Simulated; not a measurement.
**CrN (space group Pmmn, No. 59; antiferromagnetic (moments cancel))**

```
CrN
1.0
    2.96529     0.00000     0.00000
    0.00000     4.01350     0.00000
    0.00000     0.00000     5.62258
Cr N
4 4
Cartesian
  1.48264   2.00675   4.77525
  0.00000   0.00000   0.84733
  1.48264   2.00675   1.96396
  0.00000   0.00000   3.65863
  0.00000   2.00675   0.59279
  1.48264   0.00000   5.02980
  1.48264   0.00000   2.21850
  0.00000   2.00675   3.40408
```

Calculations: plane-wave PAW DFT at the PBEsol level (unnamed code 420 eV), no spin-orbit coupling. Γ-centred 15×11×8 mesh, Fermi–Dirac width 0.05 eV.

The volume per atom is 8.36 Å³ and the density comes out as 6.55 g/cm³. The band gap is zero and the magnetic state is antiferromagnetic (moments cancel). The total energy is -1864.425 eV/atom (σ→0; compares only within this code and set-up).

Other magnetic orders, which the real material may have, were not ruled out. The k-mesh was thinned below the usual density for a cell of low symmetry. No phonon test of stability was made. The relaxation started from parallel Cr moments and ended antiferromagnetic, with 1.87 μB on each Cr (the first two listed up, the other two down); another magnetic solution may exist.
